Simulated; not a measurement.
InSb under load (space group F-43m), PBEsol with spin-orbit coupling, rigid bands. Condition of this run: hydrostatic pressure 15 GPa with spin-orbit coupling (the target of the relaxation). The zinc-blende cell is hypothetical here: real InSb turns into denser, metallic phases at far lower pressure, so the device estimates below are exercises on the computed bands. Band gap 0.55 eV, N_c = 4.08e19 cm⁻³ and N_v = 5.52e18 cm⁻³ at 300 K, conductivity masses of 0.269 mₑ (electrons) and 0.227 mₑ (holes). Take k_BT = 0.02585 eV.

Q: A film of it is 8 nm thick. Estimate the confinement energies in an infinite well.

A: ħ²π²/(2m t²) = 0.376 eV·nm²/(m/mₑ × t²) gives 21.8 meV for electrons and 25.9 meV for holes, so the gap would widen to about 0.60 eV. Finite barriers and nonparabolic bands lower this, and with several valleys or bands the heaviest mass along the normal sets the lowest level, not this average.

Q: What built-in voltage has an abrupt junction with N_A = 1e16 and N_D = 1e18 cm⁻³, all dopants ionised?

A: V_bi = E_g/e − (k_BT/e) ln(N_c N_v/(N_A N_D)) = 0.55 − 0.02585 × 10.02 = 0.29 V, for the computed gap.

Q: Find the intrinsic carrier density and the intrinsic Fermi level.

A: n_i = √(N_c N_v) exp(−E_g/2k_BT) = 1.50e19 × exp(−10.64) = 3.6e14 cm⁻³. The level lies (k_BT/2) ln(N_v/N_c) = -26 meV from mid-gap (positive towards the conduction band). Each 0.1 eV added to the gap lowers n_i by a factor of 6.9.

Rigid bands with the computed gap; masses take one relaxation time for all states.
